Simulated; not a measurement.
We look at the surface energy of the AlMo2C(0001) slab, the mean of its two faces. Reaction: 4 AlMo2C (P6₃/mmc) → cell A.

Cell A: a slab of AlMo2C (P6₃/mmc) cut along (0001), 16 atoms, hexagonal cell of 3.02 Å (7.9 Å²), symmetry P3m1 within 0.02 Å, 24.8 Å thick under 16 Å of vacuum, in-plane vectors held at the crystal's; planes from bottom to top: (Al | Mo | C | Mo) × 4, its two faces unlike (dipole correction applied); all atoms within 0.5 Å of the crystal's sites, in a cell too small to show a reconstruction; the host is a structure built by hand that this text hasn't matched to a measured one; spin state with PBE: run without spin, k-point mesh 17×17×1.
```yaml
crystal:
  lattice:
    - [3.02479, 0.00000, 0.00000]
    - [-1.51240, 2.61955, 0.00000]
    - [0.00000, 0.00000, 40.83154]
  atoms:
    - { symbol: Al, position: [0.66667, 0.33333, 0.19623] }
    - { symbol: Al, position: [0.33333, 0.66667, 0.36132] }
    - { symbol: Mo, position: [0.66667, 0.33333, 0.41461] }
    - { symbol: Mo, position: [0.33333, 0.66667, 0.80249] }
    - { symbol: Mo, position: [0.33333, 0.66667, 0.24929] }
    - { symbol: Mo, position: [0.66667, 0.33333, 0.30810] }
    - { symbol: C, position: [0.00000, 0.00000, 0.77483] }
    - { symbol: C, position: [0.00000, 0.00000, 0.27876] }
    - { symbol: Al, position: [0.66667, 0.33333, 0.52665] }
    - { symbol: Al, position: [0.33333, 0.66667, 0.69185] }
    - { symbol: Mo, position: [0.66667, 0.33333, 0.74501] }
    - { symbol: Mo, position: [0.33333, 0.66667, 0.47335] }
    - { symbol: Mo, position: [0.33333, 0.66667, 0.57990] }
    - { symbol: Mo, position: [0.66667, 0.33333, 0.63865] }
    - { symbol: C, position: [0.00000, 0.00000, 0.44398] }
    - { symbol: C, position: [0.00000, 0.00000, 0.60928] }
```

Reference: AlMo2C (P6₃/mmc), 8 atoms in the cell, the relaxed perfect crystal repeated, atoms not moved again; this is a structure built by hand that this text hasn't matched to a measured one; spin state with PBE: run without spin, k-point mesh 17×17×4 on the run's own vectors.

Computed with an electronic-structure code (plane waves, PAW), its PAW set soft_1, cutoff 500 eV. The structures are at rest with PBE, within the held lattices; other levels are single points on them. Neutral cells; Fermi-Dirac smearing of at most 0.10 eV in the solids, energies taken to zero width. The lattices are those relaxed with PBE, so at other levels the solids can be strained. A dispersion term (D3(BJ), or D4 for r2SCAN) was computed beside these levels and is taken off wherever the name lacks it. Space groups of crystals are read within 0.01 Å. No zero-point or thermal terms. No structure search was made; lower ones may exist. Values are for these cell sizes.

Task: What value does r2SCAN give?

Result: 2.49 J/m², for 4 AlMo2C (P6₃/mmc) → cell A.

The program is an electronic-structure code.
